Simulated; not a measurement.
Output of an unnamed-code run (abridged):

```
WARN the atoms were moved onto the symmetric positions of the space group found under crystal.symmetry.tolerance 1.0e-5 (fractional …
WARN dft: RAYON_NUM_THREADS=1 ignored (pool sized by the plan → 1); use --threads N
Pseudopotentials: kind: paw
Pseudopotential: Mn, paw, valence charge 15
Pseudopotential: Fe, paw, valence charge 16
Pseudopotential: N, paw, valence charge 5
Crystal: 5 atoms, lattice volume = 47.660 Å³
Basis set: ecut = 420 eV, 921 PW (Γ)
Bands: 37, of which v1, the nominal top of the filled ones, is band 29 counted from 1 (28 counted from 0)
Symmetry: 12 space group operations
Space group: P-3m1 (ITA 164), of the structure as read, at distance tolerance 3.6e-5 Å
Magnetic group: BNS 164.85 (UNI 1315), of the structure as read, at distance tolerance 3.6e-5 Å
k-points: 35 of 256
PAW frozen core: Mn, regenerated for the run's functional, and the local potential with it
PAW frozen core: Fe, regenerated for the run's functional, and the local potential with it
PAW frozen core: N, regenerated for the run's functional, and the local potential with it
Initial density: superposition of atomic densities (chi_scale 0.1, normalization cell, long waves kept (reshape's long-wave potential 0.04 eV rms))
Starting moments: Σ|m| = 4 μB on 1 of 5 sites
Initial wavefunctions: pseudopotential atomic-orbital guess
Eigensolver: davidson
Functional: x = slater, c = lda
SCF iter   1: F=—  HF=-13426.045461 eV  |F-HF|=—  |Δ(HF+E_count)|=         —  Δρ=5.82e-2 (↑5.20e-2 ↓5.82e-2)  dr2=2.70e0  dr2_m=3.58e-1  M=2.846 μB ∫|m|=3.471 μB  β_m=0.30  ethr=3.10e-3  ⟨swp⟩=5.2  Hψ=8228  notcnv=0
Mixer restart at iter 1: flushing history
all-band conjugate gradients solve this SCF's bands
preconditioner: auto → Kerker (q_TF=auto, 2.811 Å⁻¹)
spin=Collinear: Kerker preconditioning applied to the charge; magnetization (m = ρ↑ − ρ↓) channel mixes plain (no charge-response kernel on spin).
SCF iter   2: F=—  HF=-13426.324530 eV  |F-HF|=—  |Δ(HF+E_count)|=   2.79e-1  Δρ=4.69e-2 (↑3.64e-2 ↓4.69e-2)  dr2=3.96e-1  dr2_m=5.47e-1  M=2.801 μB ∫|m|=3.044 μB  β_m=0.41  ethr=3.10e-3  ⟨swp⟩=2.6  Hψ=4247  notcnv=0
SCF iter   3: F=—  HF=-13427.834364 eV  |F-HF|=—  |Δ(HF+E_count)|=    1.51e0  Δρ=3.42e-2 (↑3.09e-2 ↓3.42e-2)  dr2=3.81e-1  dr2_m=3.36e-1  M=2.771 μB ∫|m|=2.992 μB  β_m=0.41  ethr=6.95e-4  ⟨swp⟩=2.0  Hψ=3765  notcnv=0
SCF iter   4: F=—  HF=-13429.074202 eV  |F-HF|=—  |Δ(HF+E_count)|=    1.24e0  Δρ=2.10e-2 (↑2.10e-2 ↓1.63e-2)  dr2=1.68e-1  dr2_m=1.17e-1  M=2.736 μB ∫|m|=2.956 μB  β_m=0.63  ethr=6.68e-4  ⟨swp⟩=2.3  Hψ=4352  notcnv=0
SCF iter   5: F=—  HF=-13429.408890 eV  |F-HF|=—  |Δ(HF+E_count)|=   3.35e-1  Δρ=6.16e-3 (↑6.16e-3 ↓3.37e-3)  dr2=5.58e-2  dr2_m=3.85e-3  M=2.721 μB ∫|m|=2.952 μB  β_m=0.67  ethr=2.95e-4  ⟨swp⟩=2.1  Hψ=4478  notcnv=0
SCF iter   6: F=—  HF=-13429.402865 eV  |F-HF|=—  |Δ(HF+E_count)|=   6.03e-3  Δρ=3.46e-3 (↑3.46e-3 ↓2.89e-3)  dr2=9.64e-3  dr2_m=1.94e-3  M=2.712 μB ∫|m|=2.941 μB  β_m=0.68  ethr=9.79e-5  ⟨swp⟩=2.1  Hψ=3914  notcnv=0
SCF iter   7: F=—  HF=-13429.400459 eV  |F-HF|=—  |Δ(HF+E_count)|=   2.41e-3  Δρ=1.69e-3 (↑1.07e-3 ↓1.69e-3)  dr2=2.58e-3  dr2_m=9.10e-5  M=2.721 μB ∫|m|=2.947 μB  β_m=0.84  ethr=1.69e-5  ⟨swp⟩=2.1  Hψ=3639  notcnv=0
   [... 2 lines left out ...]
SCF iter  10: F=—  HF=-13429.403324 eV  |F-HF|=—  |Δ(HF+E_count)|=   3.77e-5  Δρ=8.34e-5 (↑3.40e-5 ↓8.34e-5)  dr2=4.93e-6  dr2_m=4.58e-7  M=2.730 μB ∫|m|=2.952 μB  β_m=0.98  ethr=7.95e-7  ⟨swp⟩=2.0  Hψ=3550  notcnv=0
SCF iter  11: F=—  HF=-13429.403326 eV  |F-HF|=—  |Δ(HF+E_count)|=   1.89e-6  Δρ=8.85e-5 (↑8.85e-5 ↓6.01e-5)  dr2=1.00e-5  dr2_m=1.04e-7  M=2.730 μB ∫|m|=2.952 μB  β_m=0.98  ethr=8.65e-9  ⟨swp⟩=2.1  Hψ=4560  notcnv=0
SCF iter  12: F=—  HF=-13429.403326 eV  |F-HF|=—  |Δ(HF+E_count)|=   1.93e-7  Δρ=5.30e-5 (↑5.30e-5 ↓3.27e-5)  dr2=3.31e-6  dr2_m=1.85e-7  M=2.730 μB ∫|m|=2.952 μB  β_m=0.79  ethr=8.65e-9  ⟨swp⟩=2.1  Hψ=3917  notcnv=0
SCF iter  13: F=—  HF=-13429.403326 eV  |F-HF|=—  |Δ(HF+E_count)|=   1.53e-7  Δρ=1.31e-5 (↑1.31e-5 ↓8.91e-6)  dr2=2.50e-7  dr2_m=6.74e-9  M=2.730 μB ∫|m|=2.952 μB  β_m=0.85  ethr=5.81e-9  ⟨swp⟩=1.7  Hψ=2846  notcnv=0
SCF iter  14: F=—  HF=-13429.403326 eV  |F-HF|=—  |Δ(HF+E_count)|=   1.01e-8  Δρ=2.50e-6 (↑1.75e-6 ↓2.50e-6)  dr2=4.77e-9  dr2_m=6.84e-10  M=2.730 μB ∫|m|=2.952 μB  β_m=0.93  ethr=4.38e-10  ⟨swp⟩=1.8  Hψ=2989  notcnv=0
SCF iter  15: F=-13429.403326 eV  HF=-13429.403326 eV  |F-HF|=2.25e-9  |Δ(HF+E_count)|=  5.28e-10  Δρ=1.09e-6 (↑8.26e-7 ↓1.09e-6)  dr2=2.47e-9  dr2_m=1.41e-11  M=2.730 μB ∫|m|=2.952 μB  ethr=8.38e-12  ⟨swp⟩=1.4  Hψ=6732  notcnv=0
SCF 1 converged in 15 iterations: F = -13429.403326 eV  dr2 = 2.47e-9
SCF converged after 15 iterations
Magnetization: 2.7303 μB (29.8651 up, 27.1349 down)
Absolute magnetization: 2.9571 μB (∫|ρ↑−ρ↓|, with the PAW one-centre terms)
Spin contamination: 0.2866 ħ² per cell (⟨S²⟩ above its minimum at these occupations)
Per-site moments (μB) at R_I (Å): [(2.3782846694523467, 0.8863167174846148), (0.11167925575355393, 0.7739340302467211), (0.11167925575355397, 0.7739340302467209), (-0.0320741096524385, 0.7739340302467209), (-0.03207410965243842, 0.7739340302467211)]
Free energy (F): -13429.403326 eV
Harris-Foulkes:  -13429.403326 eV  (|F-HF|=2.25e-9)
Internal energy: -13429.250220 eV  (E = F + TS)
E sigma→0 (E₀):  -13429.326773 eV
Entropy (-TS):   -0.153106 eV (-30.621 meV/atom)
Fermi energy:    16.547479 eV
--- Per-component energies (eV) ---
  E_band       = -648.386706
  E_kinetic    = 1234.830145
  E_local      = -6918.007665  (includes V_loc(G=0)·N_el)
  E_nonlocal   = 1127.306889
  E_hartree    = 2760.871342
  E_xc         = -444.228036
  E_vxc        = -570.791091  (∫ρ·V_xc dr)
  E_paw        = -4149.843027  (= ΣΔE_a)
  E_vpaw       = -1043.466991  (= ΣTr[D̂ρ^β])
  E_aug_tail   = 0.000044  (compensation charges beyond the density's cutoff)
  E_ewald      = -7041.527027
  E_core_change = 1.347114  (= ΣΔE_core)
  E_smearing   = -0.153106  (= −TS)
  E_closure    = -0.000000  (closes the sum)
  Σ components = -13429.403326   (vs F -13429.403326, Δ=0.00e0)
--- Forces (eV/Å), atoms counted from 1 ---
  atom   1  Mn     0.00000000     0.00000000     0.00000000
  atom   2  Fe     0.00000000    -0.00000000     1.08664970
  atom   3  Fe    -0.00000000     0.00000000    -1.08664970
  atom   4  N      0.00000000     0.00000000     0.37778092
  atom   5  N     -0.00000000    -0.00000000    -0.37778092
  max |Σ_I F_I| component: 1.11e-16 eV/Å
--- Stress (GPa, compression-positive) ---
      -29.590996      -0.000000      -0.000000
       -0.000000     -29.590996       0.000000
       -0.000000       0.000000     -28.075954
  P = ⅓ Tr σ = -29.0860 GPa (-290.860 kbar)
  The stress holds the Pulay correction. Without it, at fixed plane waves, as pw.x and ABINIT print it: P = -29.5498 GPa
--- Band table (eV; the first three rows and the last of 70) ---
  k-point 0 ↑: bands = ["-69.8891", "-69.8749", "-63.7978", "-36.4120", "-36.4120", "-36.3940", "-36.3940", "-36.2985", "-36.2139", "-32.9948", "-32.8373", "-32.8373", "-0.8902", "0.1733", "7.9511", "10.5247", "10.5247", "10.9491", "11.2274", [...]
  k-point 1 ↑: bands = ["-69.8891", "-69.8749", "-63.7978", "-36.4120", "-36.4120", "-36.3940", "-36.3940", "-36.2995", "-36.2129", "-32.9948", "-32.8373", "-32.8373", "-0.8325", "0.0926", "8.1378", "10.4703", "10.4703", "10.6062", "11.3153", [...]
  k-point 2 ↑: bands = ["-69.8891", "-69.8749", "-63.7978", "-36.4121", "-36.4121", "-36.3939", "-36.3939", "-36.3005", "-36.2118", "-32.9949", "-32.8373", "-32.8373", "-0.7636", "0.0009", "8.3698", "10.2451", "10.4246", "10.4246", "11.3955", [...]
  k-point 34 ↓: bands = ["-69.7371", "-69.7351", "-61.0478", "-36.3539", "-36.3432", "-36.3329", "-36.3065", "-36.1050", "-36.0932", "-30.3196", "-30.2847", "-30.2698", "0.9908", "1.0294", "8.9199", "9.6780", "10.1550", "10.2178", "11.0046", [...]
```

The structure:

```
CELL_PARAMETERS angstrom
      2.93582     0.00000     0.00000
     -1.46791     2.54249     0.00000
      0.00000     0.00000     6.38501
ATOMIC_POSITIONS crystal
  Mn 0.00000 0.00000 0.50000
  Fe 0.66667 0.33333 0.16720
  Fe 0.33333 0.66667 0.83280
  N  0.66667 0.33333 0.70681
  N  0.33333 0.66667 0.29319
```
Moments meant for the start (each program seeds them in its own way; μB, in the order of the atoms Mn Fe Fe N N): 4.0 0.0 0.0 0.0 0.0.

Question: What input produced this log?

Answer: Other spellings and defaults could give the same log, and not every line can be read from it. The input that was run (DFT, LDA (PW92), plane waves, PAW files made with PBE):

Unnamed-code input:
```yaml
crystal:
  lattice:
    - [2.935816, 0.000000, 0.000000]
    - [-1.467908, 2.542491, 0.000000]
    - [0.000000, 0.000000, 6.385009]
  atoms:
    - { symbol: Mn, position: [0.000000, 0.000000, 0.500000], spin: 4.0 }
    - { symbol: Fe, position: [0.666667, 0.333333, 0.167200] }
    - { symbol: Fe, position: [0.333333, 0.666667, 0.832800] }
    - { symbol: N, position: [0.666667, 0.333333, 0.706810] }
    - { symbol: N, position: [0.333333, 0.666667, 0.293190] }
basis:
  ecutwfc: 420.0
kpoints:
  mp_grid: { grid: [8, 8, 4] }
hamiltonian:
  xc: lda
  pseudopotentials: { paw: { folder: ./paw }, kind: paw }
magnetization:
  spin_polarized: true
scf:
  occupations: { method: fermi_dirac, width: 0.1 }
output:
  forces: true
  eigenvalues: true
  stress: true
```

The starting cell comes from a database of computed structures (which also holds hypothetical and non-ambient phases and stackings), without a prior relaxation at this level. Its lattice was rescaled by a random factor within 2.5 % of one. Only Mn was given a starting moment; both Fe atoms started at zero, and no other magnetic order was tried, so a lower magnetic state may exist. With a pressure of about -29 GPa the cell is away from its equilibrium volume at this level. Forces in this geometry exceed 1 eV/Å. The unnamed code's pressure includes its estimate of the finite-basis (Pulay) stress.

The unnamed code is an electronic-structure program.
